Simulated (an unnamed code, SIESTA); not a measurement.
**Code comparison for BaNaCuClO2 (P4mm, 6 atoms in the cell)**

Self-consistent single point. Both runs ended without magnetic moments; antiferromagnetic order, which is usual for Cu²⁺ in CuO2 planes, was not tried in this cell.

```yaml
crystal:
  lattice:
    - [3.96882, 0.00000, 0.00000]
    - [0.00000, 3.96882, 0.00000]
    - [0.00000, 0.00000, 7.09879]
  atoms:
    - { symbol: Na, position: [0.00000, 0.00000, 0.02927] }
    - { symbol: Ba, position: [0.00000, 0.00000, 0.47997] }
    - { symbol: Cu, position: [0.50000, 0.50000, 0.21486] }
    - { symbol: Cl, position: [0.50000, 0.50000, 0.74238] }
    - { symbol: O, position: [0.00000, 0.50000, 0.23480] }
    - { symbol: O, position: [0.50000, 0.00000, 0.23480] }
```

Shared settings, as the unnamed code writes them: kpoints.mp_grid.grid = 8 8 5; magnetization.spin_orbit = true; scf.occupations.method = fermi_dirac; scf.occupations.width = 0.1 eV. Potentials and cutoffs stand in the table.

| code | model | pressure (GPa) | largest force (eV/Å) | cutoff |
|---|---|---|---|---|
| unnamed code | PBEsol with spin-orbit coupling, PAW files made with PBE | -3.78 | 0.550 | default |
| SIESTA | GGA PBEsol with spin-orbit coupling, numerical atomic orbitals DZP, PseudoDojo PBEsol fully relativistic norm-conserving potentials (rewritten from UPF to PSML) | – | 0.670 | grid 350 Ry |

Size of the force on each atom (eV/Å): Sizes of forces hide their directions.

```
code      Na1    Ba2    Cu3    Cl4     O5     O6
------  -----  -----  -----  -----  -----  -----
unnamed  0.214  0.550  0.144  0.166  0.179  0.179
SIESTA  0.571  0.670  0.158  0.236  0.072  0.072
```

A dash marks a value that a program does not give, or that is left out as unsure.

The spread over the programs that give each value: largest force within 0.120 eV/Å.

SIESTA uses small atom-centred bases, whose incompleteness enters pressures, forces and empty levels differently from a plane-wave cutoff.

The starting cell comes from a database of computed structures (which also holds hypothetical and non-ambient phases and stackings), without a prior relaxation at this level.

Keys are those of the unnamed code.
